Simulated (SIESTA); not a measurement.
# How far to go with the k-point mesh: Br (Cm, 4 atoms in the cell)

```
CELL_PARAMETERS angstrom
      2.23328    -3.32499     0.00000
      2.23328     3.32499     0.00000
      0.00000     0.00000     8.69384
ATOMIC_POSITIONS crystal
  Br 0.86100 0.86100 0.89475
  Br 0.63900 0.63900 0.38900
  Br 0.36100 0.36100 0.61100
  Br 0.13900 0.13900 0.11100
```

Method: GGA PBE, numerical atomic orbitals DZP, PseudoDojo PBE standard norm-conserving potentials (rewritten from UPF to PSML) in SIESTA.

Base settings: XC.functional = GGA; XC.authors = PBE; potentials = PseudoDojo PBE standard; PAO.BasisSize = DZP; PAO.EnergyShift = 0.005 Ry; MeshCutoff = 400 Ry; kgrid.MonkhorstPack = 6 6 2; OccupationFunction = FD; ElectronicTemperature = 0.02 eV; MaxSCFIterations = 150.

The second cell is the first with its lattice scaled by 0.98.

Only quantities that move along the ladder and can be compared are tabulated.

Core times come from one kind of shared machine, to one figure; runs under 30 s give none.

The starting cell has typed, rounded lattice constants, without a prior relaxation at this level. Its lattice was rescaled by up to half a per cent. One atom was moved a little off its site on purpose. Values carry the incompleteness of an atom-centred basis. In the base run, forces exceed 1 eV/Å.

Steps (kgrid.MonkhorstPack): 2 2 1; 3 3 1; 3 3 2; 4 4 2; 5 5 2; 6 6 2; 5 5 3; 6 6 3; 7 7 3; 8 8 4; 9 9 4; 10 10 5; 12 12 5; 13 13 6; 14 14 6; 16 16 7; 17 17 8; 19 19 8.

What is the coarsest kgrid.MonkhorstPack that holds the energy of the compressed cell less the first within 1 meV/atom of the last step, with all finer ones?

3 3 2; the step before is off by 4.0 meV/atom.

What is the coarsest kgrid.MonkhorstPack that holds the free energy within 2 meV/atom of the last step, with all finer ones?

3 3 2; the step before is off by 33 meV/atom.

What is the coarsest kgrid.MonkhorstPack that holds the pressure within 0.2 GPa of the last step, with all finer ones?

3 3 2; the step before is off by 0.31 GPa.

```csv
kgrid.MonkhorstPack,free energy less the last step's (meV/atom),energy of the compressed cell less the first (meV/atom),pressure (GPa),largest difference of a force vector from the last step's (eV/Å),gap on the mesh (eV),core time / last (rough)
2 2 1,-13.62,46.26,2.64,0.204,1.797,–
3 3 1,-33.31,39.90,2.11,0.175,1.828,–
3 3 2,-0.74,43.90,2.42,0.014,1.827,–
4 4 2,0.64,44.03,2.43,0.008,1.777,–
5 5 2,0.44,43.99,2.42,0.005,1.814,–
6 6 2,0.41,43.99,2.42,0.005,1.777,–
5 5 3,0.02,43.87,2.42,0.001,1.814,–
6 6 3,-0.01,43.87,2.42,0.000,1.801,–
7 7 3,-0.01,43.87,2.42,0.000,1.808,–
8 8 4,0.00,43.87,2.42,0.000,1.778,–
9 9 4,0.00,43.87,2.42,0.000,1.805,–
10 10 5,0.00,43.87,2.42,0.000,1.801,–
12 12 5,0.00,43.87,2.42,0.000,1.801,0.5
13 13 6,0.00,43.87,2.42,0.000,1.792,0.4
14 14 6,0.00,43.87,2.42,0.000,1.778,0.5
16 16 7,0.00,43.87,2.42,0.000,1.801,0.4
17 17 8,0.00,43.87,2.42,0.000,1.786,0.8
19 19 8,0.00,43.87,2.42,0.000,1.785,1
```

The gap on the mesh jumps up and down from mesh to mesh; it is no smooth measure of convergence.
